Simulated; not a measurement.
The reference is MgS in the rock salt structure (space group Fm-3m, No. 225; a = 5.2297 Å). Axes: x, y, z lie along the cube axes.

Method: PBE, PAW, 420 eV (without spin-orbit coupling).

Base values:

| Quantity | Result |
|---|---|
| Electron mass | 0.52 mₑ along k, 0.29 mₑ across (at X) |
| Valence-band top at Γ | 0.00, 0.00, 0.00 eV |

Modification: uniaxial strain ε_zz = −2.50 %, all other strain components held at zero; the atoms relax in the strained cell.

Q: What happens to the electron mass and valence-band top at Γ?

A: The electron mass goes from 0.52 mₑ along k, 0.29 mₑ across (at X) to 0.50 mₑ along k, 0.30 mₑ across (at X); the valence-band top at Γ (three highest levels, from the VBM) becomes 0.00, 0.00, -0.12 eV (base: 0.00, 0.00, 0.00 eV).

The levels and masses belong to the bands next to the band gap. Masses are band curvatures over ±0.01 Å⁻¹ around the edge. Along k means along the line from Γ to the band edge. No phonon test of stability was made.
